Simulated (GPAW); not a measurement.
Worked example: self-consistent single point of MnF3 (C2/m, 8 atoms in the cell) in GPAW.

Level of theory: PBEsol, GPAW PAW datasets PBEsol (made by gpaw-setup) (plane waves; GPAW 25.7.0).

```yaml
crystal:
  lattice:
    - [2.79369, -4.43534, 0.00000]
    - [2.79369, 4.43534, 0.00000]
    - [-0.06933, 0.00000, 4.77120]
  atoms:
    - { symbol: Mn, position: [0.66986, 0.33014, 0.50000], spin: 4.0 }
    - { symbol: Mn, position: [0.33014, 0.66986, 0.50000], spin: 4.0 }
    - { symbol: F, position: [0.97748, 0.35044, 0.71555] }
    - { symbol: F, position: [0.02252, 0.64956, 0.28445] }
    - { symbol: F, position: [0.64956, 0.02252, 0.28445] }
    - { symbol: F, position: [0.35044, 0.97748, 0.71555] }
    - { symbol: F, position: [0.62033, 0.62033, 0.71819] }
    - { symbol: F, position: [0.37967, 0.37967, 0.28181] }
```
(The spins are starting values, not results.)

Reference input (self-consistent single point, DFT PBEsol, plane waves, GPAW PAW datasets PBEsol (made by gpaw-setup)): spinpol = true; mode = pw; ecut = 900 eV; xc = PBEsol; kpts = 3 3 3; mesh shift (steps) = 0 0 0; occupations.name = methfessel-paxton; occupations.width = 0.02 eV; occupations.order = 0; nbands = -6; convergence.density = 1e-05 e/electron; convergence.energy = 1e-05 eV/electron. This run's input differs from it in these lines:

```diff
@@ -21,3 +21,3 @@
 calc = GPAW(spinpol=True,
-            mode={'name': 'pw', 'ecut': 900},
+            mode={'name': 'pw', 'ecut': 630},
             xc='PBEsol',
```

The program printed (abridged):

```
     iter     time        total  log10-change:  magmom
                         energy   eigst   dens
iter:   1 --:--:--   -52.491686   +0.09           +8.0022
iter:   2 --:--:--   -51.920850   -0.92  -1.26    +8.0007
iter:   3 --:--:--   -49.984019   -0.49  -1.31    +8.0000
iter:   4 --:--:--   -49.969185   -2.10  -1.57    +8.0001
iter:   5 --:--:--   -50.339257   -1.45  -1.60    +8.0001
   [... 2 lines left out ...]
iter:   8 --:--:--   -49.921181   -2.89  -2.51    +8.0000
iter:   9 --:--:--   -49.922821   -3.79  -2.89    +8.0000
iter:  10 --:--:--   -49.922018   -3.49  -2.85    +8.0000
   [... lines left out ...]
iter:  16 --:--:--   -49.921877c  -5.09  -3.76    +8.0000
   [... 2 lines left out ...]
iter:  19 --:--:--   -49.921808c  -6.77  -4.12    +8.0000
iter:  20 --:--:--   -49.921802c  -6.61  -4.28    +8.0000
iter:  21 --:--:--   -49.921801c  -7.16  -4.55    +8.0000
iter:  22 --:--:--   -49.921801c  -7.33  -4.59    +8.0000
iter:  23 --:--:--   -49.921801c  -7.98c -4.68    +8.0000
iter:  24 --:--:--   -49.921801c  -8.04c -4.73    +8.0000
iter:  25 --:--:--   -49.921801c  -8.81c -4.83    +8.0000
iter:  26 --:--:--   -49.921801c  -8.18c -4.88    +8.0000
iter:  27 --:--:--   -49.921801c  -9.00c -5.26c   +8.0000
Converged after 27 iterations.

Dipole moment: (-0.000000, -0.000000, 0.000000) |e|*Ang

Total magnetic moment: (0.000000, 0.000000, 8.000000)
Local magnetic moments:
   0 Mn ( 0.000000,  0.000000,  3.632771)
   1 Mn ( 0.000000,  0.000000,  3.632771)
   2 F  ( 0.000000,  0.000000,  0.071311)
   3 F  ( 0.000000,  0.000000,  0.071311)
   4 F  ( 0.000000,  0.000000,  0.071311)
   5 F  ( 0.000000,  0.000000,  0.071311)
   6 F  ( 0.000000,  0.000000,  0.024341)
   7 F  ( 0.000000,  0.000000,  0.024341)

Energy contributions relative to reference atoms: (reference = -79202.704228)

Kinetic:        +48.010797
Potential:      -51.014406
External:        +0.000000
XC:             -48.276299
Entropy (-ST):   -0.000000
Local:           +1.358106
SIC:             +0.000000
--------------------------
Free energy:    -49.921801
   [... lines left out ...]
Fermi level: 0.54069
Gap: 0.313 eV
Direct gap: 0.345 eV
   [... lines left out ...]
  2 F    -0.21943    0.42735   -0.37713
  3 F     0.21943   -0.42735    0.37713
  4 F     0.21943    0.42735    0.37713
  5 F    -0.21943   -0.42735   -0.37713
  6 F    -0.20970    0.00000   -0.34417
  7 F     0.20970    0.00000    0.34417

Stress tensor:
     0.017593    -0.000000     0.011310
    -0.000000     0.035469    -0.000000
     0.011310    -0.000000     0.016802
Stress (GPa, Voigt): [ 2.8187  5.6828  2.692  -0.      1.8121 -0.    ]
```

The run converged in 27 iterations. GPAW prints stress with tension positive. The stress is not converged at this cutoff: its diagonal components are 2.8, 5.7 and 2.7 GPa here, against 4.2, 7.1 and 4.1 GPa at 900 eV. Against the reference run the free energy rises by 58.3 meV/atom, the largest force hardly changes (0.614 to 0.611 eV/Å), the gap on the mesh hardly changes (0.314 to 0.313 eV) and the size of the net moment stays at 1.00 μB/atom.

The starting cell comes from a database of computed structures (which also holds hypothetical and non-ambient phases and stackings), without a prior relaxation at this level. The magnetic order is the one reached from the typed start; others were not searched systematically.

Cost on one core of a shared machine: roughly 90 s.
